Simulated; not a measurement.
A periodic model of partly ordered Ti27O56 on rock-salt TiN (001): Atoms 1 to 72 are the crystal's; the lateral cell is the crystal's, and c was relaxed. No test for moments was run.

```yaml
crystal:
  lattice:
    - [9.00904, 0.00000, 0.00000]
    - [0.00000, 9.00904, 0.00000]
    - [0.00000, 0.00000, 21.59339]
  atoms:
    - { symbol: N, position: [0.00005, 0.98776, 0.01932] }
    - { symbol: N, position: [0.00293, 0.32326, 0.02106] }
    - { symbol: N, position: [0.00006, 0.65671, 0.01881] }
    - { symbol: N, position: [0.33619, 0.98599, 0.01874] }
    - { symbol: N, position: [0.33342, 0.31917, 0.02102] }
    - { symbol: N, position: [0.33703, 0.65195, 0.01803] }
    - { symbol: N, position: [0.67145, 0.98608, 0.02092] }
    - { symbol: N, position: [0.66914, 0.32408, 0.01786] }
    - { symbol: N, position: [0.67164, 0.65898, 0.02116] }
    - { symbol: N, position: [0.16794, 0.15420, 0.11684] }
    - { symbol: N, position: [0.16782, 0.48850, 0.11582] }
    - { symbol: N, position: [0.16849, 0.82094, 0.11607] }
    - { symbol: N, position: [0.50267, 0.15464, 0.11675] }
    - { symbol: N, position: [0.50262, 0.48852, 0.11662] }
    - { symbol: N, position: [0.50184, 0.82091, 0.11702] }
    - { symbol: N, position: [0.83530, 0.15594, 0.11630] }
    - { symbol: N, position: [0.83544, 0.48927, 0.11547] }
    - { symbol: N, position: [0.83548, 0.82183, 0.11763] }
    - { symbol: N, position: [0.00140, 0.98876, 0.21502] }
    - { symbol: N, position: [0.00209, 0.32259, 0.21752] }
    - { symbol: N, position: [0.00164, 0.65472, 0.21721] }
    - { symbol: N, position: [0.33502, 0.98818, 0.21591] }
    - { symbol: N, position: [0.33437, 0.32165, 0.21735] }
    - { symbol: N, position: [0.33477, 0.65371, 0.21686] }
    - { symbol: N, position: [0.66806, 0.98926, 0.21641] }
    - { symbol: N, position: [0.66842, 0.32282, 0.21742] }
    - { symbol: N, position: [0.66881, 0.65599, 0.21750] }
    - { symbol: N, position: [0.16841, 0.15739, 0.31587] }
    - { symbol: N, position: [0.16767, 0.48838, 0.31387] }
    - { symbol: N, position: [0.16875, 0.81919, 0.31069] }
    - { symbol: N, position: [0.50203, 0.15729, 0.31179] }
    - { symbol: N, position: [0.50255, 0.48704, 0.31258] }
    - { symbol: N, position: [0.49989, 0.82173, 0.31349] }
    - { symbol: N, position: [0.83344, 0.15846, 0.31104] }
    - { symbol: N, position: [0.83501, 0.48811, 0.31309] }
    - { symbol: N, position: [0.83417, 0.82543, 0.31229] }
    - { symbol: Ti, position: [0.16259, 0.15598, 0.01770] }
    - { symbol: Ti, position: [0.16331, 0.48348, 0.01811] }
    - { symbol: Ti, position: [0.16198, 0.81886, 0.01957] }
    - { symbol: Ti, position: [0.50501, 0.15246, 0.02039] }
    - { symbol: Ti, position: [0.50404, 0.48477, 0.02092] }
    - { symbol: Ti, position: [0.51390, 0.81920, 0.01907] }
    - { symbol: Ti, position: [0.83785, 0.15510, 0.01862] }
    - { symbol: Ti, position: [0.83644, 0.49781, 0.01567] }
    - { symbol: Ti, position: [0.83673, 0.82544, 0.99983] }
    - { symbol: Ti, position: [0.99984, 0.98612, 0.11801] }
    - { symbol: Ti, position: [0.00171, 0.32295, 0.11853] }
    - { symbol: Ti, position: [0.99862, 0.65730, 0.11786] }
    - { symbol: Ti, position: [0.33497, 0.98772, 0.11596] }
    - { symbol: Ti, position: [0.33461, 0.32082, 0.11838] }
    - { symbol: Ti, position: [0.33558, 0.65324, 0.11666] }
    - { symbol: Ti, position: [0.67152, 0.98583, 0.11903] }
    - { symbol: Ti, position: [0.66960, 0.32365, 0.11728] }
    - { symbol: Ti, position: [0.67132, 0.65695, 0.11841] }
    - { symbol: Ti, position: [0.16866, 0.15274, 0.21871] }
    - { symbol: Ti, position: [0.16862, 0.48940, 0.21532] }
    - { symbol: Ti, position: [0.16910, 0.81993, 0.21342] }
    - { symbol: Ti, position: [0.50132, 0.15619, 0.21411] }
    - { symbol: Ti, position: [0.50164, 0.48772, 0.21388] }
    - { symbol: Ti, position: [0.49873, 0.82176, 0.21756] }
    - { symbol: Ti, position: [0.83419, 0.15788, 0.21407] }
    - { symbol: Ti, position: [0.83538, 0.48904, 0.21436] }
    - { symbol: Ti, position: [0.83687, 0.82302, 0.21815] }
    - { symbol: Ti, position: [0.00486, 0.99074, 0.31155] }
    - { symbol: Ti, position: [0.99784, 0.32544, 0.31612] }
    - { symbol: Ti, position: [0.00712, 0.65425, 0.31670] }
    - { symbol: Ti, position: [0.32924, 0.98581, 0.31583] }
    - { symbol: Ti, position: [0.34146, 0.32359, 0.31571] }
    - { symbol: Ti, position: [0.32945, 0.65070, 0.31776] }
    - { symbol: Ti, position: [0.66524, 0.00340, 0.31269] }
    - { symbol: Ti, position: [0.67002, 0.32283, 0.31769] }
    - { symbol: Ti, position: [0.66783, 0.64291, 0.31644] }
    - { symbol: Ti, position: [0.62333, 0.89166, 0.74254] }
    - { symbol: Ti, position: [0.84270, 0.84711, 0.40492] }
    - { symbol: Ti, position: [0.34160, 0.98037, 0.91951] }
    - { symbol: Ti, position: [0.32124, 0.96344, 0.51612] }
    - { symbol: Ti, position: [0.13983, 0.20484, 0.58736] }
    - { symbol: Ti, position: [0.00144, 0.22026, 0.74113] }
    - { symbol: Ti, position: [0.28368, 0.77558, 0.65095] }
    - { symbol: Ti, position: [0.03553, 0.58532, 0.73563] }
    - { symbol: Ti, position: [0.31889, 0.61805, 0.49931] }
    - { symbol: Ti, position: [0.67214, 0.97418, 0.51068] }
    - { symbol: Ti, position: [0.34164, 0.11800, 0.77779] }
    - { symbol: Ti, position: [0.47136, 0.44373, 0.61082] }
    - { symbol: Ti, position: [0.33129, 0.65624, 0.91511] }
    - { symbol: Ti, position: [0.79861, 0.53121, 0.60053] }
    - { symbol: Ti, position: [0.43131, 0.60432, 0.75350] }
    - { symbol: Ti, position: [0.86182, 0.33364, 0.46753] }
    - { symbol: Ti, position: [0.62688, 0.29881, 0.76459] }
    - { symbol: Ti, position: [0.49544, 0.29368, 0.46078] }
    - { symbol: Ti, position: [0.16433, 0.12964, 0.41079] }
    - { symbol: Ti, position: [0.92602, 0.86569, 0.63447] }
    - { symbol: Ti, position: [0.82781, 0.18225, 0.59389] }
    - { symbol: Ti, position: [0.75988, 0.67291, 0.84298] }
    - { symbol: Ti, position: [0.00091, 0.67507, 0.49635] }
    - { symbol: Ti, position: [0.49739, 0.82146, 0.40706] }
    - { symbol: Ti, position: [0.68401, 0.34942, 0.90357] }
    - { symbol: Ti, position: [0.81584, 0.04273, 0.86398] }
    - { symbol: Ti, position: [0.32808, 0.31194, 0.90877] }
    - { symbol: O, position: [0.19554, 0.15261, 0.92656] }
    - { symbol: O, position: [0.05115, 0.39976, 0.77046] }
    - { symbol: O, position: [0.35839, 0.65453, 0.41275] }
    - { symbol: O, position: [0.93660, 0.70168, 0.58217] }
    - { symbol: O, position: [0.67336, 0.32772, 0.41644] }
    - { symbol: O, position: [0.46578, 0.45177, 0.51549] }
    - { symbol: O, position: [0.30902, 0.94641, 0.60090] }
    - { symbol: O, position: [0.19337, 0.12946, 0.50569] }
    - { symbol: O, position: [0.33459, 0.97255, 0.83343] }
    - { symbol: O, position: [0.99071, 0.24630, 0.65278] }
    - { symbol: O, position: [0.52661, 0.09549, 0.73992] }
    - { symbol: O, position: [0.49745, 0.83457, 0.50129] }
    - { symbol: O, position: [0.62945, 0.61322, 0.61224] }
    - { symbol: O, position: [0.82606, 0.18341, 0.92939] }
    - { symbol: O, position: [0.68819, 0.33937, 0.60243] }
    - { symbol: O, position: [0.50147, 0.43010, 0.71013] }
    - { symbol: O, position: [0.62865, 0.68530, 0.76835] }
    - { symbol: O, position: [0.78598, 0.25133, 0.72635] }
    - { symbol: O, position: [0.19721, 0.81354, 0.92520] }
    - { symbol: O, position: [0.49487, 0.45813, 0.92706] }
    - { symbol: O, position: [0.98404, 0.30169, 0.54649] }
    - { symbol: O, position: [0.24225, 0.59744, 0.71359] }
    - { symbol: O, position: [0.71397, 0.00264, 0.59337] }
    - { symbol: O, position: [0.36110, 0.29048, 0.82400] }
    - { symbol: O, position: [0.18792, 0.79577, 0.50492] }
    - { symbol: O, position: [0.67403, 0.45806, 0.82488] }
    - { symbol: O, position: [0.67317, 0.19036, 0.83907] }
    - { symbol: O, position: [0.49244, 0.11873, 0.50425] }
    - { symbol: O, position: [0.08671, 0.80819, 0.68074] }
    - { symbol: O, position: [0.18342, 0.12464, 0.72733] }
    - { symbol: O, position: [0.20378, 0.48084, 0.92636] }
    - { symbol: O, position: [0.83329, 0.83592, 0.91527] }
    - { symbol: O, position: [0.80545, 0.51058, 0.92127] }
    - { symbol: O, position: [0.83997, 0.51878, 0.50566] }
    - { symbol: O, position: [0.00687, 0.30162, 0.41098] }
    - { symbol: O, position: [0.00360, 0.02169, 0.59423] }
    - { symbol: O, position: [0.43371, 0.80348, 0.70878] }
    - { symbol: O, position: [0.92814, 0.67115, 0.80366] }
    - { symbol: O, position: [0.78556, 0.15811, 0.50448] }
    - { symbol: O, position: [0.33607, 0.29446, 0.40963] }
    - { symbol: O, position: [0.31178, 0.31188, 0.60915] }
    - { symbol: O, position: [0.66777, 0.69088, 0.40242] }
    - { symbol: O, position: [0.78968, 0.89754, 0.69884] }
    - { symbol: O, position: [0.36222, 0.62378, 0.83149] }
    - { symbol: O, position: [0.48120, 0.15854, 0.92920] }
    - { symbol: O, position: [0.66284, 0.97679, 0.40849] }
    - { symbol: O, position: [0.32793, 0.97747, 0.41084] }
    - { symbol: O, position: [0.34085, 0.62604, 0.59552] }
    - { symbol: O, position: [0.82868, 0.84264, 0.49343] }
    - { symbol: O, position: [0.48165, 0.81271, 0.92762] }
    - { symbol: O, position: [0.95330, 0.09021, 0.80974] }
    - { symbol: O, position: [0.89943, 0.54760, 0.67849] }
    - { symbol: O, position: [0.00226, 0.99172, 0.40549] }
    - { symbol: O, position: [0.69421, 0.89751, 0.82322] }
    - { symbol: O, position: [0.98045, 0.67803, 0.40931] }
    - { symbol: O, position: [0.14794, 0.52401, 0.49721] }
```

Computed with PBE, scalar-relativistic without spin-orbit coupling (plane waves to 420 eV, PAW).

The film was packed at random, melted and quenched on the CHGNet potential while the crystal's atoms were held, annealed with the faces free, and all was then relaxed with DFT. O and N atoms were pushed apart under 1.9 Å during the dynamics, to hinder bonds among them. The hot cell started wider than the set density and was brought back towards it in steps. It is the lowest in DFT energy of 8 quenches. It is a model cell: composition and starting density were chosen by hand. No dispersion term was used.

Bonds are counted up to N-N 1.70 Å, N-Ti 2.64 Å, N-O 1.64 Å, Ti-Ti 3.12 Å, Ti-O 2.58 Å, O-O 1.58 Å. Two cations that share two anions don't count as bonded, nor two that share one unless they lie closer than Ti-Ti 3.04 Å.

### Question
Which bonds join crystal and film, and how many per nm² of interface (two interfaces a cell)?

### Answer
Ti-O: 18 (11.1 per nm²), N-Ti: 7 (4.3 per nm²).

### Question
Give the coordination and bond lengths of the film's atoms.

### Answer

* **Mean coordination of Ti by anions**: 5.48 (2 with 4, 11 with 5, 13 with 6, 1 with 7)
* **Mean coordination of O**: 2.84 (14 with 2, 37 with 3, 5 with 4)
* **Mean Ti-O bond**: 1.979 Å (spread 0.146 Å)
* **Bond angle at Ti**: mean 105.0°, spread 28.9°
* **Bond angle at O**: mean 116.1°, spread 23.4°
